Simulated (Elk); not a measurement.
Input and output of a self-consistent single point for K2S (Fm-3m, 3 atoms in the cell) (Elk).

Method of the run: PBEsol, all-electron FP-LAPW, Elk's shipped species files, APW+lo basis with extra local orbitals (Elk 10.2.4).

```xyz
3
Lattice="0.0000 3.7365 3.7365 3.7365 0.0000 3.7365 3.7365 3.7365 0.0000" Properties=species:S:1:pos:R:3 pbc="T T T"
K      1.8682     1.8682     1.8682
K      5.6047     5.6047     5.6047
S      0.0000     0.0000     0.0000
```

Reference input (self-consistent single point, DFT, PBE, all-electron FP-LAPW, Elk's shipped species files, APW+lo basis with extra local orbitals): xctype = 20; rgkmax = 8; stype = 3; swidth = 0.00183747 Ha; ngridk = 6 6 6; tforce = true; gmaxvr = 18 1/bohr; lmaxapw = 10; lmaxo = 8; nxlo = 2; lorbcnd = true; lradstp = 2. This run's input differs from it in these lines:

```diff
@@ -4,3 +4,3 @@
 xctype
-  20
+  22
```

Output (repeated stretches shortened):

```
│ Self-consistent loop started │
│ Loop number : 1 │
 total energy                :     -1607.98364109
│ Loop number : 2 │
 total energy                :     -1607.88591145
RMS change in Kohn-Sham potential (target) :   0.2907101667     (  0.1000000000E-05)
Absolute change in total energy (target)   :   0.9772964096E-01 (  0.1000000000E-03)
│ Loop number : 3 │
 total energy                :     -1607.48181621
RMS change in Kohn-Sham potential (target) :   0.2729718942     (  0.1000000000E-05)
Absolute change in total energy (target)   :   0.4285276516     (  0.1000000000E-03)
│ Loop number : 4 │
   [... lines left out ...]
Absolute change in total energy (target)   :   0.9774961779E-03 (  0.1000000000E-03)
│ Loop number : 13 │
 total energy                :     -1601.36074792
RMS change in Kohn-Sham potential (target) :   0.2408533421E-05 (  0.1000000000E-05)
Absolute change in total energy (target)   :   0.9607377910E-04 (  0.1000000000E-03)
│ Loop number : 14 │
 total energy                :     -1601.36078705
RMS change in Kohn-Sham potential (target) :   0.4596789298E-06 (  0.1000000000E-05)
Absolute change in total energy (target)   :   0.1511231289E-04 (  0.1000000000E-03)
Convergence targets achieved

│ Loop number : 15 │

Energies :
 Fermi                       :     0.802419949462E-01
 total energy                :     -1601.36079053

Density of states at Fermi energy :   0.5965385608E-07
 (states/Hartree/unit cell)

Estimated indirect band gap :   0.8154275798E-01
 from k-point     13 to k-point      1
Estimated direct band gap   :   0.8804911607E-01
 at k-point      1

Charges :
 core                        :    30.00000000
 valence                     :    24.00000000
 interstitial                :    4.350596471
 muffin-tins (core leakage)
  species :    1 (K)
   atom    1                 :    17.59809921     (  0.1164170591E-06)
   atom    2                 :    17.59809921     (  0.1164170591E-06)
  species :    2 (S)
   atom    1                 :    14.45320511     (  0.7044301783E-04)
   [... lines left out ...]
   total force               :     0.00000000   -0.00000000   -0.00000000
   total magnitude           :     0.00000000
 species :    2 (S)
  atom :    1
   Hellmann-Feynman          :     0.00000000    0.00000000   -0.00000000
   IBS                       :    -0.00000000   -0.00000000    0.00000000
   total force               :     0.00000000   -0.00000000   -0.00000000
   total magnitude           :     0.00000000
```

The run converged in 15 iterations. The count includes the last loop, which Elk runs after its targets are met. Against the reference run the gap on the mesh goes from 2.317 to 2.219 eV.

The starting cell has typed, rounded lattice constants, without a prior relaxation at this level. Its lattice was rescaled by a random factor within 2.5 % of one. Values depend on the basis (sphere radii, cutoffs, local orbitals), which need not be converged.
